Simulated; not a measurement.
## Pressure series in CrN

Take CrN (space group Pmmn, No. 59; a = 2.965 Å, b = 4.013 Å, c = 2.811 Å; antiferromagnetic (moments cancel)) as the base.

Cell and atoms are relaxed at each pressure.

Level of theory: PBEsol/PAW, no spin-orbit coupling.

Notes on the quantities. enthalpy: H = E + PV relative to the base's energy.

| change | enthalpy | largest site moment | shortest interatomic distance |
|---|---|---|---|
| base | – | 1.87 μB | 201.9 pm |
| pressure 0.3 GPa | +0.02 eV/atom | 1.87 μB | 201.9 pm |
| pressure 0.7 GPa | +0.04 eV/atom | 1.86 μB | 201.8 pm |
| pressure 1.5 GPa | +0.08 eV/atom | 1.86 μB | 201.6 pm |
| pressure 3 GPa | +0.16 eV/atom | 1.84 μB | 201.3 pm |
| pressure 5 GPa | +0.26 eV/atom | 1.83 μB | 200.9 pm |
| pressure 7.5 GPa | +0.39 eV/atom | ? | 200.5 pm |
| pressure 10 GPa | +0.51 eV/atom | 1.78 μB | ? |

Question: Fill in the withheld entries from the trend.

Answer: 
- pressure 7.5 GPa, largest site moment: 1.80 μB
- pressure 10 GPa, shortest interatomic distance: 200.0 pm

Other magnetic orders, which the real material may have, were not ruled out. Load acts through the strain it causes; cell and atoms are relaxed under it. Stability against distortions was not tested. Competing high-pressure phases were not computed. Seeded moments were not kept for the base.
